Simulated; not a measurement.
Worked example: zone-centre phonon calculation of BaMg2Sb2 (P-3m1, 5 atoms in the cell).

Level of theory: LDA (PW92), default PAW files made with PBE (plane waves).

```yaml
crystal:
  lattice:
    - [4.78414, 0.00000, 0.00000]
    - [-2.39207, 4.14319, 0.00000]
    - [0.00000, 0.00000, 8.18128]
  atoms:
    - { symbol: Ba, position: [0.00000, 0.00000, 0.00000] }
    - { symbol: Mg, position: [0.66667, 0.33333, 0.37666] }
    - { symbol: Mg, position: [0.33333, 0.66667, 0.62334] }
    - { symbol: Sb, position: [0.66667, 0.33333, 0.73051] }
    - { symbol: Sb, position: [0.33333, 0.66667, 0.26949] }
```

Reference input (self-consistent single point, DFT, LDA (PW92), plane waves, default PAW files made with PBE): basis.ecutwfc = 420 eV; kpoints.mp_grid.grid = 6 6 3; hamiltonian.xc = lda; hamiltonian.pseudopotentials = {kind: paw} (the program's default PAW files); scf.occupations.method = fixed. This run's input differs from it in these lines:

```diff
@@ -20,6 +20,7 @@
   occupations: { method: fixed }
-output:
-  forces: true
-  eigenvalues: true
-  stress: true
+  convergence: { dr2_threshold: 1.0e-03 eV }
+phonons:
+  method: dfpt
+  dielectric: true
+  rigid_motions: translations
```

Output (repeated stretches shortened):

```
SCF iter   1: F=—  HF=-22258.460111 eV  |F-HF|=—  |Δ(HF+E_count)|=         —  Δρ=5.83e-3  dr2=2.48e-2  ethr=1.77e-3  ⟨swp⟩=5.0  Hψ=4383  notcnv=0  defer=118
all-band conjugate gradients solve this SCF's bands
preconditioner: auto → Resta (q_TF=auto, 2.312 Å⁻¹)
SCF iter   2: F=—  HF=-22258.448740 eV  |F-HF|=—  |Δ(HF+E_count)|=   1.14e-2  Δρ=2.49e-3  dr2=5.40e-3  ethr=4.13e-5  ⟨swp⟩=2.7  Hψ=2618  notcnv=0  defer=135
   [... lines left out ...]
SCF iter   4: F=—  HF=-22258.447766 eV  |F-HF|=—  |Δ(HF+E_count)|=   5.77e-6  Δρ=1.16e-4  dr2=1.47e-4  ethr=8.96e-7  ⟨swp⟩=2.0  Hψ=2231  notcnv=0  defer=135
iter 5 did not close the SCF: its close was put off for the readings that it lacked (scf_convergence_deferred on its scf_iter line)
SCF iter   5: F=-22258.447741 eV  HF=-22258.447742 eV  |F-HF|=8.32e-7  |Δ(HF+E_count)|=   2.46e-5  Δρ=5.15e-5  dr2=5.48e-6  ethr=2.45e-7  ⟨swp⟩=2.0  Hψ=1372  notcnv=0  defer=135
SCF iter   6: F=-22258.447742 eV  HF=-22258.447742 eV  |F-HF|=1.36e-7  |Δ(HF+E_count)|=   5.66e-7  Δρ=1.13e-5  dr2=3.93e-7  ethr=9.13e-9  ⟨swp⟩=17.6  Hψ=14243  notcnv=0
SCF 1 converged in 6 iterations: F = -22258.447742 eV  dr2 = 3.93e-7
DFPT response loops at Γ: preconditioner auto → Resta (q_TF=auto, 2.312 Å⁻¹)  ε∞=8.6 (no band partly filled) …
── the response to a field inside a basis, on 10×10×6 k-points: an SCF that follows is theirs, and a resumed run solves both again ──
Crystal: 5 atoms, lattice volume = 162.166 Å³
Bands: 31, of which v1, the nominal top of the filled ones, is band 30 counted from 1 (29 counted from 0)
k-points: 165 of 600 (irreducible under 4 space group operations)
Initial density: handed on by an earlier stage of this run
Initial wavefunctions: pseudopotential atomic-orbital guess (no wavefunctions were taken with the density)
   [... lines left out ...]
WARN: field response: ε∞ stands inside a basis, on 10×10×6 points …
Free energy (F): -22258.447742 eV
Fermi energy:    6.552409 eV
   [... lines left out ...]
         65.84      2             0.0000
         73.57      1             1.3202
         81.27      1             0.6870
   [... 7 lines left out ...]
  optical modes at Γ + LO–TO along q̂ = [0.0000, 0.0000, 1.0000]:
      ω (cm⁻¹)  modes    IR ((D/Å)²/amu)
         65.84      2             0.0000
         73.57      2             2.6403
        114.50      1             0.0000
   [... 5 lines left out ...]
```

The first SCF converged in 6 iterations; the run's two SCFs took 10 in all.  The full log also holds: “iter 5 did not close the SCF: its close was put off for the readings that it lacked (scf_convergence_deferred on its scf_iter line)”.

Summary of the result:
| Quantity | Value |
|---|---|
| Free energy E − TS (on the zero of these files) | -22258.4477 eV |
| Top of the valence band (on the code's own zero) | 6.55 eV |
| Gap on the k-point mesh | 0.82 eV |
| Zone-centre frequencies (cm⁻¹; negative means imaginary) | 0, 0, 0, 66, 66, 74, 74, 94, 114, 198, 198, 203, 213, 213, 232 |
| ε∞, solved inside a basis on 10×10×6 k-points, with an error estimated by the code at 0.05 (xx, yy, zz) | 10.6, 10.6, 10.7 |
| Born charges from the same field response (mean of the diagonal, e) | Ba 2.75, Mg 1.80, Mg 1.80, Sb -3.17, Sb -3.17 |

The starting cell comes from a database of computed structures (which also holds hypothetical and non-ambient phases and stackings), without a prior relaxation at this level. Its lattice was rescaled by up to half a per cent. Spin-orbit coupling is off. The frequencies listed for the zone centre hold no LO-TO term.

Cost on one core of a shared machine: roughly 8 min.

Keys are those of the program.
